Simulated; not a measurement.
MgTe (P6_3mc), PBEsol with spin-orbit coupling, rigid bands. Band gap 2.13 eV, N_c = 1.82e18 cm⁻³ and N_v = 4.34e19 cm⁻³ at 300 K, conductivity masses along z (a = (4.56, 0.00, 0.00) Å; b = (-2.28, 3.95, 0.00) Å; c = (0.00, 0.00, 7.41) Å) of 0.161 mₑ (electrons) and 0.890 mₑ (holes). Take k_BT = 0.02585 eV.

Question: What built-in voltage has an abrupt junction with N_A = 1e16 and N_D = 1e17 cm⁻³, all dopants ionised?

Answer: V_bi = E_g/e − (k_BT/e) ln(N_c N_v/(N_A N_D)) = 2.13 − 0.02585 × 11.28 = 1.84 V, for the computed gap.

Question: What thermal injection velocity √(2k_BT/πm) limits a ballistic channel along the direction named?

Answer: 1.34e7 cm/s for electrons and 5.70e6 cm/s for holes, a ratio of √(m_h/m_e) = 2.35, for dilute carriers.

Question: Find the intrinsic carrier density and the intrinsic Fermi level.

Answer: n_i = √(N_c N_v) exp(−E_g/2k_BT) = 8.89e18 × exp(−41.20) = 1.1e1 cm⁻³. The level lies (k_BT/2) ln(N_v/N_c) = 41 meV from mid-gap (positive towards the conduction band). Each 0.1 eV added to the gap lowers n_i by a factor of 6.9.

Rigid bands with the computed gap; masses take one relaxation time for all states.
